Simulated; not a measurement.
**Short convergence ladders for a (001) slab of Ca3BiN (cut from a parent of space group no. 221; 10 atoms in the cell)**

```xyz
10
Lattice="4.9151 0.0000 0.0000 0.0000 4.9151 0.0000 0.0000 0.0000 21.3726" Properties=species:S:1:pos:R:3 pbc="T T T"
Ca     2.4575     0.0000     7.0000
Ca     0.0000     2.4575     7.0000
Ca     2.4575     2.4575     9.4575
Bi     0.0000     0.0000     9.4575
N      2.4575     2.4575     7.0000
Ca     2.4575     0.0000    11.9151
Ca     0.0000     2.4575    11.9151
Ca     2.4575     2.4575    14.3726
Bi     0.0000     0.0000    14.3726
N      2.4575     2.4575    11.9151
```

Base method: PBEsol, default PAW files made with PBE (plane waves).

Base settings: basis.ecutwfc = 420 eV; kpoints.mp_grid.grid = 5 5 1; hamiltonian.xc = pbesol; hamiltonian.pseudopotentials = {kind: paw} (the program's default PAW files); scf.occupations.method = fermi_dirac; scf.occupations.width = 0.02 eV.

The count of work is k-points × plane waves × bands × iterations; it is no time. Core times come from one kind of shared machine, to one figure; runs under 30 s give none.

**The vacuum with a dipole correction**

In this ladder: efield.axis = 3; efield.dipole_correction = true.

The mesh stays at the base's, so the ladder's end is converged at best in this setting alone.

Only quantities that move along the ladder and can be compared are tabulated.

| vacuum between outermost atoms (Å) | largest difference of a force vector from the last step's (eV/Å) |
|---|---|
| 8.0 | 0.028 |
| 10.0 | 0.005 |
| 14.0 | 0.000 |
| 20.0 | 0.000 |

Smallest vacuum between outermost atoms (Å) that holds the forces within 0.005 eV/Å of the last step, with all finer ones: 10.0; the step before is off by 0.028 eV/Å.

**The plane-wave cutoff**

The mesh stays at the base's, so the ladder's end is converged at best in this setting alone.

Only quantities that move along the ladder and can be compared are tabulated.

| basis.ecutwfc | free energy less the last step's (meV/atom) | largest difference of a force vector from the last step's (eV/Å) | count of work / last |
|---|---|---|---|
| 210 eV | 2337.00 | 0.288 | 0.12 |
| 250 eV | 540.91 | 0.109 | 0.16 |
| 295 eV | 98.18 | 0.010 | 0.19 |
| 355 eV | 12.12 | 0.002 | 0.27 |
| 420 eV | 1.37 | 0.000 | 0.35 |
| 505 eV | 0.17 | 0.000 | 0.46 |
| 630 eV | 0.07 | 0.000 | 0.65 |
| 840 eV | 0.00 | 0.000 | 1.0 |

Coarsest basis.ecutwfc that holds the free energy within 0.5 meV/atom of the last step, with all finer ones: 505 eV; the step before is off by 1.4 meV/atom.

Coarsest basis.ecutwfc that holds the forces within 0.005 eV/Å of the last step, with all finer ones: 355 eV, at 0.27 of the last step's count of work; the step before is off by 0.010 eV/Å.

**The depth of the relaxed slab**

On a (001) slab of Ca3BiN (cut from a parent of space group no. 221; 5 atoms in the cell), and deeper slabs.

In this ladder: relax = atoms; relax.f_tol = 0.02 eV/Å.

Surface energy = (E_slab − N e_bulk)/2A, with e_bulk from the bulk crystal on its finest mesh (84 k-points); errors per atom of slab and bulk, whose meshes differ, grow with N. The slab ends in a Ca2N layer on one side and a CaBi layer on the other, so this is the mean over two unlike faces, not the energy of either.

The mesh stays at the base's, so the ladder's end is converged at best in this setting alone.

Only quantities that move along the ladder and can be compared are tabulated.

```csv
atoms,surface energy (J/m²),relaxation steps,core time / last (rough)
5,0.760,7,0.05
15,0.914,6,0.3
20,0.930,6,0.6
25,0.936,6,1
```

Smallest size that holds the surface energy within 0.1 J/m² of the last step, with all finer ones: 15, at about 0.3 of the last step's time; the step before is off by 0.18 J/m².

On the base run: the starting cell comes from a database of computed structures (which also holds hypothetical and non-ambient phases and stackings), without a prior relaxation at this level. The slab is cut from that crystal, and its faces are unrelaxed. Its lattice was rescaled by up to half a per cent. Spin polarisation is off, though cut faces can carry moments; the slab shows no gap.

Left out of this page: 1 run of the series unsound by tests on forces, stress, charge or solver warnings.

Keys are those of the program.
